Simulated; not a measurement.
Unnamed-code run on ScCoC2 (P4/nmm, 8 atoms in the cell): self-consistent single point.

Computed with LDA (PW92), PAW files made with PBE (plane waves; the unnamed code).

```
ScCoC2
1.0
    3.34281     0.00000     0.00000
    0.00000     3.34281     0.00000
    0.00000     0.00000     7.18148
Sc Co C
2 2 4
Direct
  0.50000   0.00000   0.65433
  0.00000   0.50000   0.34567
  0.50000   0.50000   0.00000
  0.00000   0.00000   0.00000
  0.00000   0.50000   0.85013
  0.50000   0.00000   0.14987
  0.50000   0.00000   0.34670
  0.00000   0.50000   0.65330
```

Reference input (self-consistent single point, DFT, PBEsol, plane waves, PAW files made with PBE): kpoints.mp_grid.grid = 8 8 4; hamiltonian.xc = pbesol; hamiltonian.pseudopotentials = {kind: paw} (the program's default PAW files); scf.occupations.method = gaussian; scf.occupations.width = 0.136 eV. This run's input differs from it in these lines:

Unnamed-code input:
```diff
@@ -17,3 +17,3 @@
 hamiltonian:
-  xc: pbesol
+  xc: lda
   pseudopotentials: { paw: { folder: ./paw }, kind: paw }
```

Output, abridged:

```
SCF iter   1: F=—  HF=-15281.259826 eV  |F-HF|=—  |Δ(HF+E_count)|=         —  Δρ=1.05e-1  dr2=1.64e1  ethr=3.10e-3  ⟨swp⟩=4.8  Hψ=6319  notcnv=0
all-band conjugate gradients solve this SCF's bands
preconditioner: auto → Kerker (q_TF=auto, 2.679 Å⁻¹)
SCF iter   2: F=—  HF=-15279.792894 eV  |F-HF|=—  |Δ(HF+E_count)|=    1.47e0  Δρ=4.38e-2  dr2=4.18e0  ethr=3.10e-3  ⟨swp⟩=2.0  Hψ=3487  notcnv=0  defer=114
   [... lines left out ...]
SCF iter   7: F=—  HF=-15279.108457 eV  |F-HF|=—  |Δ(HF+E_count)|=   4.03e-6  Δρ=2.10e-4  dr2=3.59e-5  ethr=7.10e-7  ⟨swp⟩=2.0  Hψ=2424  notcnv=0  defer=113
SCF iter   8: F=—  HF=-15279.108453 eV  |F-HF|=—  |Δ(HF+E_count)|=   3.70e-6  Δρ=7.34e-5  dr2=3.68e-6  ethr=4.98e-8  ⟨swp⟩=2.0  Hψ=2746  notcnv=0  defer=113
SCF iter   9: F=—  HF=-15279.108452 eV  |F-HF|=—  |Δ(HF+E_count)|=   9.57e-7  Δρ=3.23e-5  dr2=1.16e-6  ethr=5.11e-9  ⟨swp⟩=2.0  Hψ=3471  notcnv=0  defer=113
SCF iter  10: F=-15279.108452 eV  HF=-15279.108452 eV  |F-HF|=7.43e-8  |Δ(HF+E_count)|=   8.41e-9  Δρ=8.54e-6  dr2=9.02e-8  ethr=1.39e-10  ⟨swp⟩=10.2  Hψ=9500  notcnv=0
SCF 1 converged in 10 iterations: F = -15279.108452 eV  dr2 = 9.02e-8
Free energy (F): -15279.108452 eV
Internal energy: -15279.101959 eV  (E = F + TS)
E sigma→0 (E₀):  -15279.105206 eV
Entropy (-TS):   -0.006494 eV (-0.812 meV/atom)
Fermi energy:    14.248164 eV
--- Forces (eV/Å), atoms counted from 1 ---
  atom   1  Sc     0.00000000     0.00000000    -0.09664933
  atom   2  Sc     0.00000000     0.00000000     0.09664933
  atom   3  Co     0.00000000     0.00000000     0.00000000
  atom   4  Co     0.00000000     0.00000000    -0.00000000
  atom   5  C      0.00000000     0.00000000     0.10355026
  atom   6  C      0.00000000     0.00000000    -0.10355026
  atom   7  C      0.00000000     0.00000000    -0.15692005
  atom   8  C      0.00000000     0.00000000     0.15692005
--- Stress (GPa, compression-positive) ---
       -9.798695       0.000000       0.000000
        0.000000      -9.798695       0.000000
        0.000000       0.000000     -12.231706
  P = ⅓ Tr σ = -10.6097 GPa (-106.097 kbar)
  The stress holds the Pulay correction. Without it, at fixed plane waves, as pw.x and ABINIT print it: P = -10.8509 GPa
```

The run converged in 10 iterations. Against the reference run the pressure goes from -4.44 to -10.61 GPa and the largest force goes from 0.178 to 0.157 eV/Å.

The starting cell comes from a database of computed structures (which also holds hypothetical and non-ambient phases and stackings), without a prior relaxation at this level. Spin polarisation is off. With a pressure of about -11 GPa the cell is away from its equilibrium volume at this level. The unnamed code's pressure includes its estimate of the finite-basis (Pulay) stress.
